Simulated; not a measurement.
Take NiS2 (space group Pnnm, No. 58; a = 4.523 Å, b = 5.488 Å, c = 3.481 Å; non-magnetic; a cell from a computed database, its experimental status unchecked) as the base. Axes: x, y, z lie along a, b, c of the conventional cell.

Calculations: DFT with PBEsol, PAW potentials and a 420 eV plane-wave cutoff, no SOC.

Now apply this change: an isotropic linear strain of +2.03 %, atoms relaxed at fixed cell.

Stress of the strained cell less that of the base (GPa, compression positive):
```
   -6.9     0.0     0.0
    0.0    -6.9     0.0
    0.0     0.0    -6.1
```

**Question.** Which secant stiffness values (nonlinear terms included at this strain) does this give?

**Answer.** B = −ΔP/(ΔV/V₀) with ΔV/V₀ = 0.0621: B (at held cell shape, above the free-shape value) ≈ 106 GPa.

As a check, the harmonic strain energy −½ V₀ Δσ:ε is 18 meV/atom; the computed energy rise is 20 meV/atom.

No phonon test of stability was made. Starting moments died away, wholly or in part, for the base; another magnetic solution may exist. The final runs are not spin-polarised. NiS2 has a high density of states at the Fermi level and may be magnetic at this level.
